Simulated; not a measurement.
What Te on a Be site (antisite), symmetric start does to BeTe

The parent structure is a 24-atom supercell of BeTe in the zinc blende structure (space group F-43m, No. 216; a = 5.604 Å) at its relaxed geometry.

The change: a neutral Te on a Be site (antisite), symmetric start, atoms relaxed at fixed cell.

Calculations: plane-wave PAW DFT at the PBEsol level (unnamed code 420 eV), no SOC. k-mesh 4×3×4 (Γ-centred); smearing 0.01 eV (Fermi–Dirac).

```csv
quantity,base,changed,shift
pressure,0.0 GPa,3.9 GPa,+3.9 GPa
gap of the supercell,1.84 eV,zero,–
total moment of the cell,–,0.0 μB,–
largest displacement of a host atom from its site in the perfect cell (common shift of the host atoms taken out),–,0.49 Å,–
shift of the substituted atom off its lattice site (common shift of the host atoms taken out),–,1.06 Å,–
```

Final structure:

```
CELL_PARAMETERS angstrom
      0.00000     5.60441     5.60441
      5.60441    -5.60441     5.60441
      5.60441     5.60441     0.00000
ATOMIC_POSITIONS crystal
  Te 0.49759 0.25967 0.49759
  Te 0.49759 0.25967 0.00481
  Te 0.66667 0.56705 0.66667
  Te 0.66398 0.59235 0.16801
  Te 0.79964 0.90991 0.79964
  Te 0.79964 0.90991 0.40073
  Te 0.00481 0.25967 0.49759
  Te 0.00000 0.26289 0.00000
  Te 0.16801 0.59235 0.66398
  Te 0.16801 0.59235 0.16801
  Te 0.40073 0.90991 0.79964
  Te 0.33333 0.92093 0.33333
  Te 0.00000 0.89993 0.00000
  Be 0.01293 0.01740 0.49354
  Be 0.16301 0.34380 0.16301
  Be 0.16301 0.34380 0.67397
  Be 0.33333 0.67162 0.33333
  Be 0.34144 0.66148 0.82928
  Be 0.49354 0.01740 0.01293
  Be 0.49354 0.01740 0.49354
  Be 0.67397 0.34380 0.16301
  Be 0.66667 0.32376 0.66667
  Be 0.82928 0.66148 0.34144
  Be 0.82928 0.66148 0.82928
```

Cost of the whole job for the changed cell (relaxation, final SCF and bands): roughly 21 core-minutes.

BeTe itself is non-magnetic; other spin states of the defect were not ruled out. The cell is small, so the values are those of an ordered compound at a high defect concentration; dilute-limit values will differ. The Te started on the tetrahedral site and moved off it along the threefold axis of the supercell; that threefold symmetry (P3m1) was kept, so the defect may sit on a saddle. Spin-orbit coupling, missing from the scalar runs, can matter with Te. Seeded moments were not kept for Te on a Be site (antisite). Gaps under 0.05 eV are given as zero. The defect cell is spin-polarised and ends with 0.0 μB.
